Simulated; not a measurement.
Consider a (001) superlattice of 4 unit cells of SrHfO3 and 4 of NaNbO3 (both in the cubic perovskite type), in-plane lattice that of NaNbO3; the first cation plane of NaNbO3 is replaced by that of SrHfO3, so both interfaces are alike; the cell holds Sr5O24Hf4Nb4Na3 (SrHfO3 and NaNbO3 held in this type, which need not be the stable form; untilted and non-polar, as the cell's symmetry holds it, where a distortion can lie lower).

Computed with PBE (plane waves to 420 eV, PAW). Scalar-relativistic, without spin–orbit coupling; the runs are not spin-polarised. Its k-point mesh 9×9×1, Fermi–Dirac width 0.05 eV.

Problem. Predict its period and gap.

Solution. 
```
Quantity                                                                                                                                                                                Result
-------------------------------------------------------------------------  -------------------------------------------------------------------------------------------------------------------
period                                                                                                                                                                                 33.04 Å
in-plane lattice vector                                                                                                                                                                3.976 Å
strain of bulk SrHfO3 held on this lattice, in plane and along the normal                                                                                                -4.20 %, then +2.08 %
PBE gap of the superlattice by band count                                                                                            none or nearly none, so that it is metallic at this level
band offsets                                                               not given, since the middle of a layer isn't like its bulk (the averaged potential bends, or planes rumple or pair)
```
